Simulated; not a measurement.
An input (r2SCAN (PAW; 500 eV plane waves; no spin-orbit coupling)):

Input:
```yaml
crystal:
  lattice:
    - [0, 2.9391788259, 2.9391788259]
    - [2.9391788259, 0, 2.9391788259]
    - [2.9391788259, 2.9391788259, 0]
  atoms:
    - { symbol: P, position: [0.25, 0.25, 0.25] }
    - { symbol: In, position: [0, 0, 0] }
basis: { ecutwfc: 500, ecutrho_ratio: 4, xc_grid: 4, fft_grid_basis: typed }
kpoints: { mp_grid: { grid: [10, 10, 10] } }
hamiltonian:
  xc: r2scan
  dispersion: none
  pseudopotentials: { kind: paw }
scf: { occupations: { method: fermi_dirac, width: 0.05 }, convergence: { dr2_threshold: 0.0000000002 } }
output: { forces: true, stress: true }
checkpoint: { write: state.ck, write_every: 1000 }
```

Task: Which symmetry and how many k-points will the program report, and about how many plane waves at Γ?

Result: Space group F-43m (ITA 216) with 24 operations, k-points 47 of 1000, and 1243 plane waves at Γ.

Task: And the final pressure?

Result: 1.03 GPa (compression positive).

Single points use the geometry relaxed with PBEsol. No phonon test of stability was made. The cell was made from AlP by this change: Al → In.
